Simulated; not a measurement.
**LiCrO$_{2}$ (space group R-3m, No. 166; ferromagnetic)**

```cif
data_Cr3Li3O6
_chemical_formula_sum 'Li3 Cr3 O6'
_space_group_name_H-M_alt 'R-3m :H'
_space_group_IT_number 166
_space_group_name_Hall '-R 3 2"'
_cell_length_a 2.94481
_cell_length_b 2.94481
_cell_length_c 14.39105
_cell_angle_alpha 90.000
_cell_angle_beta 90.000
_cell_angle_gamma 120.000
loop_
_atom_site_label
_atom_site_type_symbol
_atom_site_symmetry_multiplicity
_atom_site_Wyckoff_symbol
_atom_site_fract_x
_atom_site_fract_y
_atom_site_fract_z
_atom_site_occupancy
Li1 Li 3 a 0.00000 0.00000 0.00000 1
Cr1 Cr 3 b 0.00000 0.00000 0.50000 1
O1 O 6 c 0.00000 0.00000 0.24117 1
```
(The calculation used a cell of 4 atoms; values per cell refer to that cell.)

The values are results of PBE (PAW; 420 eV plane waves; spin-orbit coupling left out), earlier PAW set, not measurements. Γ-centred 13×13×13 mesh, Fermi–Dirac width 0.05 eV.

| Property | Value |
|---|---|
| Volume per atom | 9.01 Å³ |
| Density | 4.19 g/cm³ |
| Band gap | 1.15 eV, indirect, k = (0.308, 0.308, -0.462) in the run's primitive reciprocal basis → F |
| Magnetic state | ferromagnetic |
| Total energy | -1180.140 eV/atom (σ→0; compares only within this code and set-up) |

Stability against distortions was not tested. No Hubbard U is applied and the magnetic state is the run's own (LiCrO2 ferromagnetic); other magnetic orders, which need larger cells, were not tried and can change the gap. A gap here joins edges of opposite spin (a spin-flip gap).
